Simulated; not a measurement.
**By hand: energy of the reaction between neutral defects in SiC (4H, P6₃mc)**

This concerns the energy of the reaction between neutral defects in SiC (4H, P6₃mc). Reaction: cell B + Si (diamond) → cell A + C (graphite). The sign is products less reactants.

A: a supercell of 72 sites of SiC (4H, P6₃mc) with Mg on a C site (4 Si at 2.28–2.32 Å); spin state with PBE: run without spin.

B: a supercell of 72 sites of SiC (4H, P6₃mc) with Mg on a Si site (4 C at 2.04–2.11 Å); spin state with PBE: run without spin.

The program with PAW potentials; structures come from PBE+D3(BJ) relaxations, nuclei static, no net charge. The program runs with its PAW set soft_1. Other levels take these structures. The lattices are those relaxed with PBE+D3(BJ), so at other levels the solids can be strained, which adds to the spread. Larger cells are relaxed from a start prepared with the learned potential CHGNet, on a coarser mesh till forces fall under 0.03 eV/Å, which some starts already meet. Space groups of crystals are read within 0.01 Å. Cell A has symmetry P3m1 within 0.02 Å and got no random move, so less symmetric positions, which may lie lower, weren't tried. Cell B has symmetry P3m1 within 0.02 Å and got no random move, so less symmetric positions, which may lie lower, weren't tried.

Total energies of the cells in eV, at zero smearing width. They compare only within one column; the weights balance every element.

```tsv
cell	atoms	weight	PBE+D3(BJ)	LDA
A: SiC:Mg_C	72	+1	-33622.83639	-32328.77328
B: SiC:Mg_Si	72	−1	-33242.97422	-31967.91175
C (graphite)	4	+1/4	-1004.33948	-971.92984
Si (diamond)	2	−1/2	-1272.24642	-1217.29868
```

PBE+D3(BJ): (-33622.83639) − (-33242.97422) + 1/4 × (-1004.33948) − 1/2 × (-1272.24642) = 5.176 eV.

LDA: (-32328.77328) − (-31967.91175) + 1/4 × (-971.92984) − 1/2 × (-1217.29868) = 4.805 eV.

What follows from the PBE+D3(BJ) value: Per mole of the reaction as written, 5.176 eV × 96.485 = 499.4 kJ.
